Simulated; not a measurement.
**Several settings converged on MoSe2 (R3m, 3 atoms in the cell)**

```
MoSe2
1.0
    1.65177     0.95365     6.82549
   -1.65177     0.95365     6.82549
    0.00000    -1.90730     6.82549
Mo Se
1 2
Direct
  0.66920   0.66920   0.66920
  0.41385   0.41385   0.41385
  0.25306   0.25306   0.25306
```

Base method: PBEsol, default PAW files made with PBE (plane waves).

Base settings: basis.ecutwfc = 420 eV; kpoints.mp_grid.grid = 7 7 7; hamiltonian.xc = pbesol; hamiltonian.pseudopotentials = {kind: paw} (the program's default PAW files); scf.occupations.method = fermi_dirac; scf.occupations.width = 0.02 eV.

The count of work is k-points × plane waves × bands × iterations; it is no time. Core times come from one kind of shared machine, to one figure; runs under 30 s give none.

**The cutoff for other potential files**

Level: DFT, PBEsol, plane waves, harder PAW files (source: dft) made with PBE.

In this ladder: hamiltonian.pseudopotentials = {kind: paw, source: dft}.

The second cell is the first with its lattice scaled by 0.98.

The mesh stays at the base's, so the ladder's end is converged at best in this setting alone.

The first pressure column holds the program's estimate of the finite-basis (Pulay) stress, which hides part of the cutoff error; the other is without it.

Only quantities that move along the ladder and can be compared are tabulated.

| basis.ecutwfc | free energy less the last step's (meV/atom) | energy of the compressed cell less the first (meV/atom) | pressure (GPa) | pressure without the Pulay estimate (GPa) | largest difference of a force vector from the last step's (eV/Å) | count of work / last |
|---|---|---|---|---|---|---|
| 260 eV | 9030.34 | -2.25 | -1.68 | -281.80 | 0.099 | 0.11 |
| 320 eV | 2004.01 | 22.92 | -2.09 | -86.67 | 0.063 | 0.15 |
| 405 eV | 150.38 | 23.71 | -1.01 | -11.54 | 0.009 | 0.21 |
| 495 eV | 3.94 | 23.31 | -0.97 | -1.40 | 0.000 | 0.27 |
| 580 eV | 0.52 | 23.35 | -0.96 | -0.97 | 0.000 | 0.36 |
| 695 eV | 0.34 | 23.34 | -0.96 | -0.97 | 0.000 | 0.46 |
| 870 eV | 0.17 | 23.34 | -0.96 | -0.97 | 0.000 | 0.65 |
| 1160 eV | 0.00 | 23.34 | -0.96 | -0.97 | 0.000 | 1.0 |

Coarsest basis.ecutwfc that holds the pressure within 1 GPa of the last step, with all finer ones: 405 eV, at 0.21 of the last step's count of work; the step before is off by 1.1 GPa.

Coarsest basis.ecutwfc that holds the energy of the compressed cell less the first within 1 meV/atom of the last step, with all finer ones: 320 eV, at 0.15 of the last step's count of work; the step before is off by 26 meV/atom.

Coarsest basis.ecutwfc that holds the forces within 0.005 eV/Å of the last step, with all finer ones: 495 eV, at 0.27 of the last step's count of work; the step before is off by 0.009 eV/Å.

The energy difference between the two cells stays within 1 meV/atom of the last step's from 320 eV on, the total only from 580 eV on: much of the error is common to both cells and cancels.

At the lowest cutoff the pressure without the Pulay estimate lies 281 GPa under the last step's, the usual sign of Pulay stress in an incomplete plane-wave basis.

**The density cutoff**

The mesh stays at the base's, so the ladder's end is converged at best in this setting alone.

Only quantities that move along the ladder and can be compared are tabulated.

```tsv
basis.ecutrho_ratio	free energy less the last step's (meV/atom)	pressure (GPa)
2	-2.79	-0.80
3	-0.03	-0.96
4	-0.01	-0.96
5	0.00	-0.96
6	0.00	-0.96
8	0.00	-0.96
10	0.00	-0.96
12	0.00	-0.96
16	0.00	-0.96
```

Coarsest basis.ecutrho_ratio that holds the free energy within 0.5 meV/atom of the last step, with all finer ones: 3; the step before is off by 2.8 meV/atom.

Coarsest basis.ecutrho_ratio that holds the pressure within 0.05 GPa of the last step, with all finer ones: 3; the step before is off by 0.16 GPa.

**The relaxed cell against the cutoff**

On MoSe₂ (R3m, 3 atoms in the cell): atoms on their sites.

In this ladder: relax = cell and atoms.

The mesh stays at the base's, so the ladder's end is converged at best in this setting alone.

Only quantities that move along the ladder and can be compared are tabulated.

```tsv
basis.ecutwfc	relaxed volume (Å³/atom)	relaxation steps	core time / last (rough)
210 eV	20.798	37	0.7
295 eV	20.334	20	0.6
355 eV	20.278	10	0.4
420 eV	20.286	8	0.4
505 eV	20.287	8	0.5
630 eV	20.285	8	0.7
840 eV	20.285	8	1
```

Coarsest basis.ecutwfc that holds the relaxed volume within 0.041 Å³/atom of the last step, with all finer ones: 355 eV, at about 0.4 of the last step's time; the step before is off by 0.049 Å³/atom.

At the lowest cutoff the cell relaxes to a volume 2.5 % larger than at the highest. The program relaxes on a stress corrected for the finite basis.

On the base run: the starting cell comes from a database of computed structures (which also holds hypothetical and non-ambient phases and stackings), without a prior relaxation at this level. Its lattice was rescaled by up to half a per cent. One atom was moved a little off its site on purpose. Spin polarisation is off. In the base run, forces exceed 1 eV/Å.

Left out of this page: 1 run of the series stopped by limits of time or memory.

Keys are those of the program.
